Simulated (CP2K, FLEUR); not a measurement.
A FLEUR input for a self-consistent single point of SnS2 (P-3m1, 3 atoms in the cell) (DFT, PBEsol, all-electron FLAPW (FLEUR), scalar-relativistic valence):

Input of the input generator:

```
SnS2
&input film=f /
6.9656595116 -0.0000001195 0.0000000000
-3.4828296523 6.0324381509 0.0000000000
0.0000000000 0.0000000000 11.8084487980
1.0
1.0 1.0 1.0

3
50 0.0000000000 0.0000000000 -0.0000000000
16 0.3333333333 0.6666666667 0.2346500000
16 0.6666666667 0.3333333333 0.7653500000

&comp jspins=1 /
&exco xctyp='PBEs' /
&kpt div1=7 div2=7 div3=4 gamma=t /
&end /
```

```xml
<?xml version="1.0" encoding="UTF-8" standalone="no"?>
<fleurInput fleurInputVersion="0.39">
   <comment>
      SnS2                                                                                                
   </comment>
   <calculationSetup>
      <cutoffs Kmax="4.0" Gmax="20.0" GmaxXC="20.0" numbands="0"/>
      <scfLoop itmax="80" minDistance="0.00001" maxIterBroyd="99" imix="Anderson" alpha="0.05" precondParam="0.0" spinf="2.0"/>
      <coreElectrons ctail="T" frcor="F" kcrel="0" coretail_lmax="0"/>
      <xcFunctional name="PBEs" relativisticCorrections="F"/>
      <magnetism jspins="1"/>
      <soc l_soc="F" theta="0.0" phi="0.0" spav="F"/>
      <expertModes spex="0" secvar="F"/>
      <geometryOptimization l_f="T" forcealpha="1.0" forcemix="BFGS" epsdisp="0.00001" epsforce="0.00001"/>
      <ldaU l_linMix="F" mixParam="0.05" spinf="1.0"/>
   </calculationSetup>
   <cell>
      <bzIntegration valenceElectrons="34.0" mode="hist" fermiSmearingEnergy="0.00183747">
         <kPointListSelection listName="default-1"/>
         <!-- k-points included here -->
         <xi:include xmlns:xi="http://www.w3.org/2001/XInclude" href="kpts.xml"> </xi:include>
      </bzIntegration>
      <!-- symmetry operations included here -->
      <xi:include xmlns:xi="http://www.w3.org/2001/XInclude" href="sym.xml"> </xi:include>
      <bulkLattice scale="1.0">
         <bravaisMatrix>
            <row-1>    6.9656595116000002    -0.0000001195000000     0.0000000000000000</row-1>
            <row-2>   -3.4828296523000000     6.0324381509000000     0.0000000000000000</row-2>
            <row-3>    0.0000000000000000     0.0000000000000000    11.8084487980000006</row-3>
         </bravaisMatrix>
      </bulkLattice>
   </cell>
   <atomSpecies>
      <species name="Tin (Sn)" element="Sn" atomicNumber="50">
         <mtSphere radius="2.47" gridPoints="817" logIncrement="0.016"/>
         <atomicCutoffs lmax="7" lnonsphr="5"/>
         <electronConfig flipSpins="F">
            <coreConfig>(1s1/2) (2s1/2) (2p1/2) (2p3/2) (3s1/2) (3p1/2) (3p3/2) (3d3/2) (3d5/2)</coreConfig>
            <valenceConfig>(4s1/2) (4p1/2) (4p3/2) (5s1/2) (4d3/2) (4d5/2) (5p1/2) (5p3/2)</valenceConfig>
            <stateOccupation state="(5p1/2)" spinUp="0.3333333333333" spinDown="0.3333333333333"/>
            <stateOccupation state="(5p3/2)" spinUp="0.6666666666667" spinDown="0.6666666666667"/>
         </electronConfig>
         <energyParameters s="5" p="5" d="4" f="4"/>
         <lo type="SCLO" l="0" n="4" eDeriv="0"/>
         <lo type="SCLO" l="1" n="4" eDeriv="0"/>
         <lo type="SCLO" l="1" n="4" eDeriv="1"/>
         <lo type="SCLO" l="2" n="4" eDeriv="2"/>
         <lo type="SCLO" l="3" n="4" eDeriv="2"/>
      </species>
      <species name="Sulfur (S)" element="S" atomicNumber="16">
         <mtSphere radius="2.06" gridPoints="681" logIncrement="0.017"/>
         <atomicCutoffs lmax="6" lnonsphr="4"/>
         <electronConfig flipSpins="F">
            <coreConfig>(1s1/2) (2s1/2) (2p1/2) (2p3/2)</coreConfig>
            <valenceConfig>(3s1/2) (3p1/2) (3p3/2)</valenceConfig>
            <stateOccupation state="(3p1/2)" spinUp="0.6666666666667" spinDown="0.6666666666667"/>
            <stateOccupation state="(3p3/2)" spinUp="1.3333333333333" spinDown="1.3333333333333"/>
         </electronConfig>
         <energyParameters s="3" p="3" d="3" f="4"/>
         <lo type="SCLO" l="0" n="3" eDeriv="2"/>
         <lo type="SCLO" l="1" n="3" eDeriv="2"/>
         <lo type="SCLO" l="2" n="3" eDeriv="2"/>
         <lo type="SCLO" l="3" n="4" eDeriv="2"/>
      </species>
   </atomSpecies>
   <atomGroups>
      <atomGroup species="Tin (Sn)">
         <relPos label="                   1">.0000000000 .0000000000 .0000000000</relPos>
         <force calculate="T" relaxXYZ="TTT"/>
      </atomGroup>
      <atomGroup species="Sulfur (S)">
         <relPos label="                   2">1.000/3.000 -1.000/3.000 .2346500000</relPos>
         <relPos label="                   3">-1.000/3.000 1.000/3.000 -.2346500000</relPos>
         <force calculate="T" relaxXYZ="TTT"/>
      </atomGroup>
   </atomGroups>
   <output dos="F" band="F" slice="F">
      <checks vchk="F" cdinf="F"/>
      <bandDOS minEnergy="-.5*Htr" maxEnergy="0.5*Htr" sigma="0.015" storeEVData="T"/>
      <vacuumDOS vacdos="F" integ="F" star="F" nstars="0" locx1="0.0" locy1="0.0" locx2="0.0" locy2="0.0" nstm="0" tworkf="0.0"/>
      <unfoldingBand unfoldBand="F" supercellX="1" supercellY="1" supercellZ="1"/>
      <plotting iplot="0" polar="F">
         <plot TwoD="T" vec1="  1.0  0.0  0.0" vec2="  0.0  1.0  0.0" vec3="  0.0  0.0  1.0" zero="  0.0  0.0  0.0" file="plot"/>
      </plotting>
      <chargeDensitySlicing numkpt="0" minEigenval="0.0" maxEigenval="0.0" nnne="0" pallst="F"/>
      <specialOutput eonly="F"/>
      <magneticCircularDichroism mcd="F" energyLo="-10.0" energyUp="0.0"/>
   </output>
  <!-- We include the file relax.xml here to enable relaxations (see documentation) -->
  <xi:include xmlns:xi="http://www.w3.org/2001/XInclude" href="relax.xml"> <xi:fallback/> </xi:include>
</fleurInput>
```

Problem. Give the CP2K input for the same structure, mesh, smearing and functional.

Solution. One input that does it (others would too):

```
&GLOBAL
  PROJECT sns2
  RUN_TYPE ENERGY_FORCE
  PRINT_LEVEL LOW
&END GLOBAL
&FORCE_EVAL
  METHOD Quickstep
  STRESS_TENSOR ANALYTICAL
  &DFT
    BASIS_SET_FILE_NAME BASIS_MOLOPT
    POTENTIAL_FILE_NAME GTH_POTENTIALS
    &QS
      METHOD GPW
      EPS_DEFAULT 1E-10
    &END QS
    &MGRID
      CUTOFF 400
      REL_CUTOFF 60
      NGRIDS 4
    &END MGRID
    &SCF
      SCF_GUESS ATOMIC
      EPS_SCF 1E-7
      MAX_SCF 100
      ADDED_MOS 4
      &DIAGONALIZATION
        ALGORITHM STANDARD
      &END DIAGONALIZATION
      &MIXING
        METHOD BROYDEN_MIXING
        ALPHA 0.3
        NBUFFER 12
      &END MIXING
      &SMEAR ON
        METHOD FERMI_DIRAC
        ELECTRONIC_TEMPERATURE [K] 580.23
      &END SMEAR
    &END SCF
    &KPOINTS
      SCHEME MONKHORST-PACK 7 7 4
      GAMMA_CENTERED T
    &END KPOINTS
    &XC
      &XC_FUNCTIONAL
        &PBE
          PARAMETRIZATION PBESOL
        &END PBE
      &END XC_FUNCTIONAL
    &END XC
    &PRINT
      &MO
        EIGENVALUES T
        OCCUPATION_NUMBERS T
        NDIGITS 8
        FILENAME mo
        &EACH
          QS_SCF 0
        &END EACH
        ADD_LAST NUMERIC
      &END MO
      &MULLIKEN OFF
      &END MULLIKEN
    &END PRINT
  &END DFT
  &SUBSYS
    &CELL
      A 3.68606800 0.00000000 0.00000000
      B -1.84303400 3.19222900 0.00000000
      C 0.00000000 0.00000000 6.24876200
      PERIODIC XYZ
    &END CELL
    &COORD
      Sn       0.00000000     0.00000000     0.00000000
      S       -0.00000184     2.12815373     1.46627200
      S        1.84303584     1.06407527     4.78249000
    &END COORD
    &KIND Sn
      BASIS_SET DZVP-MOLOPT-SR-GTH
      POTENTIAL GTH-PBE-q4
    &END KIND
    &KIND S
      BASIS_SET DZVP-MOLOPT-SR-GTH
      POTENTIAL GTH-PBE-q6
    &END KIND
  &END SUBSYS
  &PRINT
    &FORCES ON
    &END FORCES
    &STRESS_TENSOR ON
    &END STRESS_TENSOR
  &END PRINT
&END FORCE_EVAL
```

Basis settings and potentials, where a program has them, do not carry over. This input uses DFT PBEsol, GPW, DZVP-MOLOPT-SR-GTH basis, GTH-PBE potentials (GTH_POTENTIALS).

The starting cell comes from a database of computed structures (which also holds hypothetical and non-ambient phases and stackings), without a prior relaxation at this level. Its lattice was rescaled by a random factor within 2.5 % of one.
